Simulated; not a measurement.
A structure of hcp Y (0 0 1) on wurtzite AlN (0 0 1) (film strained to the substrate, started from cuts of the bulks and a machine-learned relaxation; slabs Al24N24 and Y12, which can lie off the formulas) off equilibrium:

```yaml
crystal:
  lattice:
    - [6.26051, 0.00001, 0.02266]
    - [3.13002, 5.42138, 0.07577]
    - [-0.16090, -0.13035, 27.11817]
  atoms:
    - { symbol: Al, position: [0.15339, 0.21383, 0.04178] }
    - { symbol: Al, position: [0.61204, 0.20978, 0.04384] }
    - { symbol: Al, position: [0.15468, 0.75564, 0.04415] }
    - { symbol: Al, position: [0.69661, 0.66938, 0.04350] }
    - { symbol: Al, position: [0.31668, 0.38132, 0.13641] }
    - { symbol: Al, position: [0.82436, 0.36798, 0.13628] }
    - { symbol: Al, position: [0.32999, 0.87645, 0.13646] }
    - { symbol: Al, position: [0.82375, 0.87471, 0.13671] }
    - { symbol: N, position: [0.15628, 0.20956, 0.11364] }
    - { symbol: N, position: [0.64752, 0.20860, 0.11431] }
    - { symbol: N, position: [0.15636, 0.71854, 0.11450] }
    - { symbol: N, position: [0.66526, 0.70040, 0.11418] }
    - { symbol: N, position: [0.32299, 0.37521, 0.20662] }
    - { symbol: N, position: [0.82553, 0.36973, 0.20653] }
    - { symbol: N, position: [0.32837, 0.87284, 0.20670] }
    - { symbol: N, position: [0.82588, 0.87222, 0.20674] }
    - { symbol: Al, position: [0.15927, 0.20551, 0.22922] }
    - { symbol: Al, position: [0.65765, 0.20486, 0.22926] }
    - { symbol: Al, position: [0.15991, 0.70689, 0.22933] }
    - { symbol: Al, position: [0.66182, 0.70276, 0.22929] }
    - { symbol: Al, position: [0.32757, 0.36910, 0.32211] }
    - { symbol: Al, position: [0.82854, 0.36632, 0.32210] }
    - { symbol: Al, position: [0.33083, 0.86948, 0.32181] }
    - { symbol: Al, position: [0.82915, 0.86779, 0.32229] }
    - { symbol: N, position: [0.16090, 0.20330, 0.29926] }
    - { symbol: N, position: [0.66016, 0.20174, 0.29943] }
    - { symbol: N, position: [0.16212, 0.70378, 0.29959] }
    - { symbol: N, position: [0.66370, 0.70049, 0.29941] }
    - { symbol: N, position: [0.32771, 0.36798, 0.39233] }
    - { symbol: N, position: [0.82943, 0.36105, 0.39222] }
    - { symbol: N, position: [0.33534, 0.86870, 0.39168] }
    - { symbol: N, position: [0.83233, 0.86396, 0.39266] }
    - { symbol: Al, position: [0.16196, 0.19948, 0.41541] }
    - { symbol: Al, position: [0.66046, 0.19674, 0.41520] }
    - { symbol: Al, position: [0.16951, 0.70303, 0.41381] }
    - { symbol: Al, position: [0.66849, 0.69218, 0.41517] }
    - { symbol: Al, position: [0.31196, 0.38432, 0.50554] }
    - { symbol: Al, position: [0.82952, 0.34286, 0.51116] }
    - { symbol: Al, position: [0.35702, 0.87154, 0.51016] }
    - { symbol: Al, position: [0.84646, 0.85041, 0.50506] }
    - { symbol: N, position: [0.15958, 0.20260, 0.48584] }
    - { symbol: N, position: [0.65272, 0.18967, 0.48621] }
    - { symbol: N, position: [0.17930, 0.71007, 0.48310] }
    - { symbol: N, position: [0.68157, 0.67861, 0.48517] }
    - { symbol: N, position: [0.17438, 0.53247, 0.58045] }
    - { symbol: N, position: [0.80508, 0.27970, 0.57986] }
    - { symbol: N, position: [0.42667, 0.91406, 0.57783] }
    - { symbol: N, position: [0.94929, 0.75954, 0.57095] }
    - { symbol: Y, position: [0.11618, 0.93258, 0.61606] }
    - { symbol: Y, position: [0.77445, 0.59595, 0.61628] }
    - { symbol: Y, position: [0.49138, 0.21825, 0.60925] }
    - { symbol: Y, position: [0.80773, 0.23085, 0.74136] }
    - { symbol: Y, position: [0.47610, 0.90061, 0.74155] }
    - { symbol: Y, position: [0.14589, 0.56171, 0.73900] }
    - { symbol: Y, position: [0.14607, 0.89171, 0.84536] }
    - { symbol: Y, position: [0.81617, 0.55798, 0.84537] }
    - { symbol: Y, position: [0.47846, 0.22842, 0.84525] }
    - { symbol: Y, position: [0.83411, 0.22369, 0.95246] }
    - { symbol: Y, position: [0.46438, 0.90679, 0.95231] }
    - { symbol: Y, position: [0.14901, 0.53530, 0.95252] }
```

Level of theory: PBE (plane waves to 420 eV, PAW). No spin–orbit coupling; the runs are not spin-polarised. Its k-point mesh 5×5×1, Fermi–Dirac width 0.05 eV.

Task: What forces act on the atoms (eV/Å, in the order given), and what is the pressure?

Result: 
```json
[
 {"atom": "Al1", "Fx": "0.000", "Fy": "-0.006", "Fz": "-0.005"},
 {"atom": "Al2", "Fx": "0.024", "Fy": "0.000", "Fz": "-0.040"},
 {"atom": "Al3", "Fx": "-0.012", "Fy": "-0.012", "Fz": "-0.040"},
 {"atom": "Al4", "Fx": "-0.007", "Fy": "0.006", "Fz": "0.014"},
 {"atom": "Al5", "Fx": "-0.008", "Fy": "0.005", "Fz": "0.007"},
 {"atom": "Al6", "Fx": "-0.001", "Fy": "0.002", "Fz": "0.002"},
 {"atom": "Al7", "Fx": "0.011", "Fy": "-0.006", "Fz": "0.004"},
 {"atom": "Al8", "Fx": "-0.009", "Fy": "0.006", "Fz": "0.001"},
 {"atom": "N9", "Fx": "0.001", "Fy": "0.003", "Fz": "0.000"},
 {"atom": "N10", "Fx": "0.006", "Fy": "-0.006", "Fz": "0.006"},
 {"atom": "N11", "Fx": "0.005", "Fy": "-0.005", "Fz": "-0.004"},
 {"atom": "N12", "Fx": "-0.001", "Fy": "0.001", "Fz": "-0.003"},
 {"atom": "N13", "Fx": "-0.002", "Fy": "0.002", "Fz": "0.000"},
 {"atom": "N14", "Fx": "0.000", "Fy": "-0.002", "Fz": "-0.001"},
 {"atom": "N15", "Fx": "0.000", "Fy": "-0.002", "Fz": "-0.005"},
 {"atom": "N16", "Fx": "0.001", "Fy": "-0.001", "Fz": "-0.001"},
 {"atom": "Al17", "Fx": "-0.002", "Fy": "0.000", "Fz": "0.006"},
 {"atom": "Al18", "Fx": "0.003", "Fy": "0.001", "Fz": "0.008"},
 {"atom": "Al19", "Fx": "0.000", "Fy": "0.002", "Fz": "0.011"},
 {"atom": "Al20", "Fx": "0.000", "Fy": "-0.001", "Fz": "-0.001"},
 {"atom": "Al21", "Fx": "0.001", "Fy": "-0.004", "Fz": "0.008"},
 {"atom": "Al22", "Fx": "0.002", "Fy": "0.003", "Fz": "0.004"},
 {"atom": "Al23", "Fx": "0.004", "Fy": "-0.001", "Fz": "0.009"},
 {"atom": "Al24", "Fx": "-0.003", "Fy": "-0.001", "Fz": "0.004"},
 {"atom": "N25", "Fx": "-0.002", "Fy": "-0.001", "Fz": "-0.005"},
 {"atom": "N26", "Fx": "0.000", "Fy": "-0.002", "Fz": "-0.007"},
 {"atom": "N27", "Fx": "-0.001", "Fy": "0.003", "Fz": "-0.004"},
 {"atom": "N28", "Fx": "0.001", "Fy": "0.000", "Fz": "-0.009"},
 {"atom": "N29", "Fx": "-0.002", "Fy": "-0.007", "Fz": "0.008"},
 {"atom": "N30", "Fx": "-0.001", "Fy": "0.012", "Fz": "-0.003"},
 {"atom": "N31", "Fx": "0.006", "Fy": "-0.001", "Fz": "-0.007"},
 {"atom": "N32", "Fx": "-0.009", "Fy": "0.001", "Fz": "-0.010"},
 {"atom": "Al33", "Fx": "0.009", "Fy": "0.000", "Fz": "-0.010"},
 {"atom": "Al34", "Fx": "-0.004", "Fy": "0.000", "Fz": "-0.005"},
 {"atom": "Al35", "Fx": "0.005", "Fy": "-0.007", "Fz": "0.026"},
 {"atom": "Al36", "Fx": "0.000", "Fy": "-0.007", "Fz": "0.016"},
 {"atom": "Al37", "Fx": "0.010", "Fy": "0.037", "Fz": "-0.035"},
 {"atom": "Al38", "Fx": "0.002", "Fy": "0.006", "Fz": "-0.005"},
 {"atom": "Al39", "Fx": "-0.021", "Fy": "-0.017", "Fz": "-0.019"},
 {"atom": "Al40", "Fx": "0.007", "Fy": "-0.001", "Fz": "-0.018"},
 {"atom": "N41", "Fx": "-0.016", "Fy": "0.000", "Fz": "0.002"},
 {"atom": "N42", "Fx": "0.002", "Fy": "0.006", "Fz": "-0.015"},
 {"atom": "N43", "Fx": "-0.005", "Fy": "-0.010", "Fz": "0.002"},
 {"atom": "N44", "Fx": "-0.009", "Fy": "-0.008", "Fz": "-0.022"},
 {"atom": "N45", "Fx": "-0.043", "Fy": "0.050", "Fz": "0.022"},
 {"atom": "N46", "Fx": "0.014", "Fy": "0.018", "Fz": "0.018"},
 {"atom": "N47", "Fx": "-0.016", "Fy": "0.005", "Fz": "0.011"},
 {"atom": "N48", "Fx": "0.049", "Fy": "-0.015", "Fz": "0.028"},
 {"atom": "Y49", "Fx": "-0.008", "Fy": "-0.022", "Fz": "-0.018"},
 {"atom": "Y50", "Fx": "0.014", "Fy": "-0.015", "Fz": "-0.024"},
 {"atom": "Y51", "Fx": "0.014", "Fy": "-0.022", "Fz": "0.017"},
 {"atom": "Y52", "Fx": "0.001", "Fy": "0.005", "Fz": "0.007"},
 {"atom": "Y53", "Fx": "0.000", "Fy": "-0.004", "Fz": "0.002"},
 {"atom": "Y54", "Fx": "-0.004", "Fy": "0.003", "Fz": "-0.001"},
 {"atom": "Y55", "Fx": "0.006", "Fy": "-0.002", "Fz": "0.003"},
 {"atom": "Y56", "Fx": "-0.005", "Fy": "0.012", "Fz": "-0.003"},
 {"atom": "Y57", "Fx": "-0.009", "Fy": "-0.006", "Fz": "-0.005"},
 {"atom": "Y58", "Fx": "-0.027", "Fy": "-0.006", "Fz": "0.029"},
 {"atom": "Y59", "Fx": "0.008", "Fy": "-0.010", "Fz": "0.009"},
 {"atom": "Y60", "Fx": "0.022", "Fy": "0.022", "Fz": "0.041"}
]
```

Pressure: -0.19 GPa.
